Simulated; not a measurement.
A stack in vacuum: SnS2 (1×1) on HfS2 (1×1), started at parallel, shifted by (2/3,1/3) (HfS2 octahedral (1T); SnS2 octahedral (1T); facing S atop S, which symmetry holds and which is mostly a maximum against sliding; layers strained to one cell).

Methods: PBE+D3(BJ) (plane waves to 420 eV, PAW); PBE (plane waves to 420 eV, PAW); r2SCAN (plane waves to 500 eV, PAW); PBE+D3(BJ) with spin-orbit coupling (plane waves to 420 eV, PAW); HSE06 (plane waves to 420 eV, PAW). Geometries and values that name no level are of the first. Values not marked SOC have no spin–orbit coupling. Its k-point mesh 9×9×1, Fermi–Dirac width 0.01 eV. HSE06 ran on meshes of its own (9×9×1); its edges and gaps are taken over the mesh and over extra points off it, mostly where PBE has its edges. A dipole correction is on.

**Question.** Predict its spacing, binding, gap and band alignment.

**Answer.** 
* **gap between facing atomic planes**: 3.50 Å
* **step of the vacuum level across the stack (top less bottom)**: -0.11 eV
* **in-plane strain of SnS2 against the same sheet relaxed alone**: -1.3 %
* **interaction energy of the frozen layers**: -14.4 meV/Å²
* **interaction energy without the D3 term at this geometry**: +2.6 meV/Å²
* **interaction energy at r2SCAN, without a dispersion term, at this geometry**: +0.5 meV/Å²
* **r2SCAN gap over the mesh and listed points off it**: 1.45 eV
* **spacing and interaction energy when relaxed at plain PBE (a flat surface, so the spacing is loose)**: 4.4 Å and -0.5 meV/Å²
* **PBE gap over the mesh and listed points off it**: 1.12 eV, indirect (lowest direct gap 1.84 eV)
* **valence and conduction edges under the vacuum level of the lower face**: 6.36 and 5.24 eV
* **HSE06 gap at the same geometry**: 1.99 eV
* **PBE+SOC gap at the same geometry**: 1.06 eV
* **valence and conduction offsets, upper less lower, from the shift of the potential inside the sheets**: -0.43 and -0.10 eV
* **pair of offsets from the separate layers' vacuum levels**: -0.33 and 0.00 eV
* **alignment**: type II (staggered)
